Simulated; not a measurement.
Here is the system:

```xyz
4
Lattice="3.1833 0.0000 0.0000 -1.5916 2.7568 -0.0237 0.0000 -0.0446 5.1839" Properties=species:S:1:pos:R:3 pbc="T T T"
Ga     1.5916     0.9152    -0.0028
Ga     0.0000     1.8121     2.5813
N      1.5916     0.8949     3.2279
N      0.0000     1.8357     0.6281
```

No spin polarisation.

Computed with r2SCAN, spin-orbit coupling left out, earlier PAW set. Settings: 12×12×7 k-points, 0.05 eV Fermi–Dirac smearing.

Problem. Predict the electron mass, stress, band gap and gap character.

Solution. Electron mass (principal values): 0.17, 0.19, 0.19 mₑ (at Γ)
Stress (xx, yy, zz, yz, xz, xy; compression positive): (0.01, -0.03, 0.02, 1.68, 0.00, 0.00) GPa
Band gap: 2.32 eV
Gap character: direct at Γ

The cells carry an imposed strain or load. Effective masses come from finite differences of ±0.01 Å⁻¹. No phonon test of stability was made. The cell was made from GaN in the wurtzite structure (space group P6_3mc, No. 186) by this change: tensor shear ε_yz = −0.86 %.
